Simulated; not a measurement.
How far PBE-D3(BJ) and r2SCAN+rVV10 part for BN, one layer a cell, next layer shifted by a/√3 one way, start R3m

Start from BN in the h-BN type structure (space group P6_3/mmc, No. 194; a = 2.506 Å, c = 6.615 Å; layered, stacked along the Cartesian z axis).

(Cell as relaxed with PBE-D3(BJ).)

Levels (PAW): PBE-D3(BJ) (420 eV, no spin-orbit coupling); r2SCAN+rVV10 (500 eV, no SOC).

Each level relaxes its own structure.

| base | PBE-D3(BJ) | r2SCAN+rVV10 |
|---|---|---|
| volume per atom | 9.00 Å³ | 8.83 Å³ |
| lattice parameter a | 2.506 Å | 2.501 Å |
| band gap | 4.24 eV | 4.74 eV |

Modification: the layers are restacked (one layer a cell, next layer shifted by a/√3 one way, start R3m; a/√3 is a third of the long diagonal of a hexagonal layer's cell, and shifts in brackets are in units of the in-plane vectors) and relaxed.

| quantity | PBE-D3(BJ) | r2SCAN+rVV10 |
|---|---|---|
| band gap | 4.18 eV | … |
| volume per atom | 8.96 Å³ | … |
| energy relative to the base (σ→0) | 0 meV/atom | … |
| shift of the gap caused by the change | -0.06 eV | … |

Q: What does r2SCAN+rVV10 give?

A: 
- band gap, r2SCAN+rVV10: 4.63 eV
- volume per atom, r2SCAN+rVV10: 8.81 Å³
- energy relative to the base (σ→0), r2SCAN+rVV10: -1 meV/atom
- shift of the gap caused by the change, r2SCAN+rVV10: -0.10 eV

PBE-D3(BJ)'s band gap lies 0.458 eV below r2SCAN+rVV10's; PBE-D3(BJ)'s volume per atom lies 0.15 Å³ above r2SCAN+rVV10's (1.7 %); PBE-D3(BJ)'s shift of the gap caused by the change lies 0.04 eV above r2SCAN+rVV10's; both give an indirect gap with the conduction-band minimum at F. With PBE-D3(BJ), the valence band reaches the same height within 1 meV on Γ–S₀ and on H₀–L, so the exact place of its top is not resolved. Neither level is exact; r2SCAN+rVV10 is the comparison here, not a measurement.

Stability against distortions was not tested. k-point labels follow each cell's own Brillouin zone.
